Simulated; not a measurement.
Base system: AlN in the zinc blende structure (space group F-43m, No. 216; a = 4.403 Å).

The other end (x = 1) is GaN in the zinc blende structure (space group F-43m, No. 216): 11.76 Å³/atom, gap 1.54 eV; this end may not be an ambient phase.

Computed with Kohn–Sham DFT with the PBE functional, run with PAW and 420 eV plane waves, no spin-orbit coupling.

For the base:

| Quantity | Result |
|---|---|
| Valence-band top at Γ | 0.00, 0.00, 0.00 eV |
| Volume per atom | 10.67 Å³ |
| Electron mass | 0.53 mₑ along k, 0.33 mₑ across (at X) |

It is then changed as follows: a fraction x = 0.333 of the Al sites is given to Ga, ordered in a cell of 6 atoms (starting symmetry Imm2) and fully relaxed.

Starting cell:

```xyz
6
Lattice="0.0000 -2.2264 -2.2264 -4.4527 0.0000 0.0000 2.2264 4.4527 -2.2264" Properties=species:S:1:pos:R:3 pbc="T T T"
N      1.1132     3.3395    -3.3395
N     -1.1132     1.1132    -3.3395
N     -3.3395     1.1132    -1.1132
Al     0.0000     0.0000     0.0000
Ga     0.0000     2.2264    -2.2264
Al    -2.2264     0.0000    -2.2264
```

What does the calculation give for the valence-band top at Γ, gap character, mean first-shell distances, volume per atom and electron mass after the change?

The valence-band top at Γ (three highest levels, from the VBM) changes from 0.00, 0.00, 0.00 eV to 0.00, -0.04, -0.08 eV; the gap character (in this cell's own zone, which can be folded) amounts to direct at Γ; the mean first-shell distances comes out as Al–N 1.906 Å (end compound 1.907 Å), Ga–N 1.971 Å (end compound 1.970 Å); the volume per atom increases by 0.35 Å³ to 11.02 Å³; the electron mass goes from 0.53 mₑ along k, 0.33 mₑ across (at X) to 0.24 mₑ along a, 0.25 mₑ along b, 0.25 mₑ along c (at Γ).

Each cell is one ordered arrangement of few atoms, which overstates ordering effects compared with a random alloy. Masses are band curvatures over ±0.01 Å⁻¹ around the edge. Along k means along the line from Γ to the band edge. Stability against distortions was not tested. This is not the structure that AlN has at room temperature and ambient pressure. This is not the structure that GaN has at room temperature and ambient pressure. Labels are those of the standard path for the cell's own space group.
